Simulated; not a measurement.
Response to strain in TiS3

Take TiS$_{3}$ (space group P2_1/m, No. 11; layered, stacked along the Cartesian z axis) as the base.

```yaml
crystal:
  lattice:
    - [4.90313, 0.00000, 0.00000]
    - [0.00000, 3.37269, 0.00000]
    - [-1.08957, 0.00000, 8.61293]
  atoms:
    - { symbol: Ti, position: [0.28422, 0.75000, 0.65514] }
    - { symbol: Ti, position: [0.71578, 0.25000, 0.34486] }
    - { symbol: S, position: [0.88173, 0.75000, 0.16879] }
    - { symbol: S, position: [0.11827, 0.25000, 0.83121] }
    - { symbol: S, position: [0.23791, 0.25000, 0.44836] }
    - { symbol: S, position: [0.76209, 0.75000, 0.55164] }
    - { symbol: S, position: [0.53539, 0.25000, 0.82513] }
    - { symbol: S, position: [0.46461, 0.75000, 0.17487] }
```

Cartesian axes are those of the cell as printed.

Strains are applied to the cell and any free atomic positions relax; under biaxial strain the out-of-plane vector relaxes too.

Levels (PAW): PBE-D3(BJ) (420 eV, spin-orbit coupling left out); PBE+SOC (420 eV, spin-orbit coupling included); HSE06 (420 eV, scalar-relativistic without spin-orbit coupling).

Band gaps by level, all at the geometries relaxed with PBE-D3(BJ):

```csv
case,PBE-D3(BJ),HSE06,PBE+SOC
base,0.23 eV,1.11 eV,0.23 eV
"biaxial strain −4.00 %, plane normal [001], relaxed out of plane",zero,–,zero
"biaxial strain +2.42 %, plane normal [001], relaxed out of plane",0.34 eV,1.20 eV,0.34 eV
uniaxial strain ε_xx = −2.02 %,0.16 eV,1.02 eV,0.16 eV
```

Single points use the geometry relaxed with PBE-D3(BJ). The hybrid gap comes from the SCF mesh plus the semilocal run's edge points and a few special points and is an upper bound. Differences between runs with and without spin-orbit coupling are approximate. Whether these cells are dynamically stable was not tested. The runs without spin-orbit coupling are not spin-polarised. A zero or small gap of TiS3 can be the functional's error rather than a property of the material.
